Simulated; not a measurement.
Input:

```
CELL_PARAMETERS angstrom
      4.71731     0.00000     0.00000
      0.00000     4.71731     0.00000
      0.00000     0.00000     3.22236
ATOMIC_POSITIONS crystal
  Zn 0.00000 0.00000 0.00000
  Zn 0.50000 0.50000 0.50000
  F  0.30479 0.30479 0.00000
  F  0.80479 0.19521 0.50000
  F  0.19521 0.80479 0.50000
  F  0.69521 0.69521 0.00000
```

No spin polarisation.

Method: PBEsol, PAW, cutoff 420 eV, spin-orbit coupling left out. Settings: 7×7×11 k-points, 0.05 eV Fermi–Dirac smearing.

Task: Estimate the band gap.

Result: 3.37 eV.

Task: What gap character does the calculation give?

Result: Direct at Γ.

Task: What stress (xx, yy, zz, yz, xz, xy; compression positive) does the calculation give?

Result: (-2.61, -2.61, -5.47, 0.00, 0.00, 0.00) GPa.

Task: What is the computed width of the top valence band?

Result: 1.23 eV.

The cells carry an imposed strain or load. No phonon test of stability was made. The cell was made from ZnF₂ in the rutile structure (space group P4_2/mnm, No. 136) by this change: uniaxial strain ε_zz = +3.00 %.
